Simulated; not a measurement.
Output of an unnamed-code run (abridged):

```
WARN the atoms were moved onto the symmetric positions of the space group found under crystal.symmetry.tolerance 1.0e-5 (fractional …
WARN dft: RAYON_NUM_THREADS=1 ignored (pool sized by the plan → 1); use --threads N
Pseudopotentials: kind: paw
Pseudopotential: Mg, paw, valence charge 10
Pseudopotential: Br, paw, valence charge 7
Crystal: 3 atoms, lattice volume = 81.267 Å³
Basis set: ecut = 420.4159175005146 eV, 1605 PW (Γ)
Bands: 16, of which v1, the nominal top of the filled ones, is band 12 counted from 1 (11 counted from 0)
Symmetry: 6 space group operations
Space group: P3m1 (ITA 156), of the structure as read, at distance tolerance 4.3e-5 Å
k-points: 35 of 256 (time reversal used)
PAW frozen core: Mg, regenerated for the run's functional, and the local potential with it
PAW frozen core: Br, regenerated for the run's functional, and the local potential with it
Initial density: superposition of atomic densities (neutral atoms: chi_scale 0, normalization atom), corrected by the library's trained network
Initial wavefunctions: pseudopotential atomic-orbital guess
Eigensolver: davidson
Functional: x = slater, c = lda
SCF iter   1: F=—  HF=-7293.819790 eV  |F-HF|=—  |Δ(HF+E_count)|=         —  Δρ=4.84e-3  dr2=8.83e-3  ethr=1.77e-3  ⟨swp⟩=5.8  Hψ=2872  notcnv=0  defer=63
all-band conjugate gradients solve this SCF's bands
preconditioner: auto → Resta (q_TF=auto, 2.226 Å⁻¹)
SCF iter   2: F=—  HF=-7293.815040 eV  |F-HF|=—  |Δ(HF+E_count)|=   4.75e-3  Δρ=2.33e-3  dr2=2.74e-3  ethr=3.68e-5  ⟨swp⟩=2.0  Hψ=1330  notcnv=0  defer=70
SCF iter   3: F=—  HF=-7293.814336 eV  |F-HF|=—  |Δ(HF+E_count)|=   7.04e-4  Δρ=4.77e-4  dr2=1.59e-4  ethr=1.14e-5  ⟨swp⟩=2.3  Hψ=978  notcnv=0  defer=70
SCF iter   4: F=—  HF=-7293.814322 eV  |F-HF|=—  |Δ(HF+E_count)|=   1.46e-5  Δρ=6.88e-5  dr2=5.16e-6  ethr=6.64e-7  ⟨swp⟩=1.7  Hψ=745  notcnv=0  defer=62
SCF iter   5: F=—  HF=-7293.814323 eV  |F-HF|=—  |Δ(HF+E_count)|=   1.27e-6  Δρ=2.11e-5  dr2=5.51e-7  ethr=2.15e-8  ⟨swp⟩=2.1  Hψ=767  notcnv=0  defer=38
SCF iter   6: F=-7293.814323 eV  HF=-7293.814323 eV  |F-HF|=9.81e-9  |Δ(HF+E_count)|=   3.56e-7  Δρ=3.58e-6  dr2=1.56e-8  ethr=4.17e-10  ⟨swp⟩=8.2  Hψ=3121  notcnv=0
SCF 1 converged in 6 iterations: F = -7293.814323 eV  dr2 = 1.56e-8
SCF converged after 6 iterations
Free energy (F): -7293.814323 eV
Harris-Foulkes:  -7293.814323 eV  (|F-HF|=9.81e-9)
Internal energy: -7293.814323 eV  (E = F + TS)
E sigma→0 (E₀):  -7293.814323 eV
Fermi energy:    2.247174 eV
--- Per-component energies (eV) ---
  E_band       = -411.447176
  E_kinetic    = 345.238451
  E_local      = -2441.262251  (includes V_loc(G=0)·N_el)
  E_nonlocal   = 239.909504
  E_hartree    = 873.446777
  E_xc         = -552.211825
  E_vxc        = -248.360080  (∫ρ·V_xc dr)
  E_paw        = -4593.123116  (= ΣΔE_a)
  E_vpaw       = -53.867365  (= ΣTr[D̂ρ^β])
  E_aug_tail   = -0.000001  (compensation charges beyond the density's cutoff)
  E_ewald      = -1166.375364
  E_core_change = 0.563502  (= ΣΔE_core)
  E_smearing   = -0.000000  (= −TS)
  E_closure    = -0.000000  (closes the sum)
  Σ components = -7293.814323   (vs F -7293.814323, Δ=0.00e0)
--- Forces (eV/Å), atoms counted from 1 ---
  atom   1  Mg     0.00000000    -0.00000000    -0.33887580
  atom   2  Br    -0.00000000     0.00000000     0.08755420
  atom   3  Br    -0.00000000    -0.00000000     0.25132367
  max |Σ_I F_I| component: 2.07e-6 eV/Å
--- Stress (GPa, compression-positive) ---
       -1.779502       0.000000      -0.000000
        0.000000      -1.779502      -0.000000
        0.000000      -0.000000      -1.261803
  P = ⅓ Tr σ = -1.6069 GPa (-16.069 kbar)
  The stress holds the Pulay correction. Without it, at fixed plane waves, as pw.x and ABINIT print it: P = -1.6307 GPa
--- Band table (eV; the first three rows and the last of 35) ---
  k-point 0: bands = ["-71.3271", "-38.7550", "-38.7525", "-38.7525", "-11.6787", "-10.9553", "-1.1478", "1.6308", "1.6308", "2.1611", "2.1611", "2.2472", "6.3021", "7.9479", "10.9095", "10.9095"]
  k-point 1: bands = ["-71.3271", "-38.7550", "-38.7525", "-38.7525", "-11.6374", "-11.0098", "-0.8752", "1.6524", "1.6524", "1.6705", "2.1378", "2.1378", "6.8683", "7.9738", "10.8287", "10.8287"]
  k-point 2: bands = ["-71.3271", "-38.7550", "-38.7525", "-38.7525", "-11.5879", "-11.0724", "-0.4689", "1.0212", "1.6763", "1.6763", "2.1122", "2.1122", "7.4724", "7.9405", "10.7606", "10.7606"]
  k-point 34: bands = ["-71.3270", "-38.7551", "-38.7545", "-38.7542", "-11.0201", "-10.7290", "-1.0159", "-0.5658", "-0.2265", "0.4014", "1.6616", "1.7509", "8.5287", "9.4938", "9.7699", "11.3173"]
```

The structure:

```xyz
3
Lattice="3.8382 0.0000 0.0000 -1.9191 3.3240 0.0000 0.0000 0.0000 6.3699" Properties=species:S:1:pos:R:3 pbc="T T T"
Mg     0.0000     0.0000     0.0500
Br     0.0000     2.2160     1.4872
Br     1.9191     1.1080     4.8827
```

Q: What input produced this log?

A: Other spellings and defaults could give the same log, and not every line can be read from it. The input that was run (DFT, LDA (PW92), plane waves, default PAW files made with PBE):

Unnamed-code input:
```yaml
# MgBr2
crystal:
  lattice:
    - [3.83818300, 0.00000000, 0.00000000]
    - [-1.91909100, 3.32396400, 0.00000000]
    - [0.00000000, 0.00000000, 6.36991000]
  atoms:
    - { symbol: Mg, position: [0.00000000, 0.00000000, 0.00784900] }
    - { symbol: Br, position: [0.33333300, 0.66666700, 0.23348000] }
    - { symbol: Br, position: [0.66666700, 0.33333300, 0.76652000] }
basis:
  ecutwfc: 30.9 Ry
kpoints:
  mp_grid: { grid: [8, 8, 4] }
hamiltonian:
  xc: lda
  pseudopotentials: { kind: paw }
scf:
  occupations: { method: fixed }
output:
  forces: true
  eigenvalues: true
  stress: true
```

The starting cell comes from a database of computed structures (which also holds hypothetical and non-ambient phases and stackings), without a prior relaxation at this level. Its lattice was rescaled by up to half a per cent. One atom was moved a little off its site on purpose. The unnamed code's pressure includes its estimate of the finite-basis (Pulay) stress.

The unnamed code is a first-principles code.
